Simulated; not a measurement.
Adsorption energy and surface dipole of F on the 1x1 (100) surface of rock-salt HfC (cut with top plane C + Hf), one in a 1x1 cell, started at the site 'top Hf', worked from the runs' numbers; total energies count from the potentials' own zero.

These are PBE (plane waves to 420 eV, PAW) values and carry that method's errors.

Slab: 9 atoms, 7.0 Å thick at the start under the adsorbate (thin: gaps and levels are the slab's own); k 8x8x1, smearing 0.1 eV, dipole-corrected; 4 atoms held, the rest relaxed; symmetry of the start imposed; no spin, no spin-orbit, no U, no dispersion correction. At the end it is bonded to Hf. In PBE it is, or lies within 0.03 eV of, the lowest of the starts that converged.

```tsv
quantity	value
slab with the adsorbate	-64702.707 eV
clean slab, same cell and mesh	-63894.215 eV
reference, ½ F2(g)	-805.593 eV
area of the cell	10.82 Å²
change of the step from the bottom to the top vacuum level	4.693 eV
```

### Question
What is the adsorption energy against this reference?

### Answer
E(slab + adsorbate) − E(slab) − E(reference) = -2.90 eV, so in this state the adsorbate is more stable than in the reference, at a coverage of 9.24 a nm².

### Question
What dipole does adsorption add to the slab along the outward normal (Helmholtz relation, ε₀ = 0.005526 e/(V·Å))?

### Answer
p = −ε₀·A·ΔV = -0.281 e·Å = -1.35 D; its negative end points to the vacuum, which raises the vacuum level.
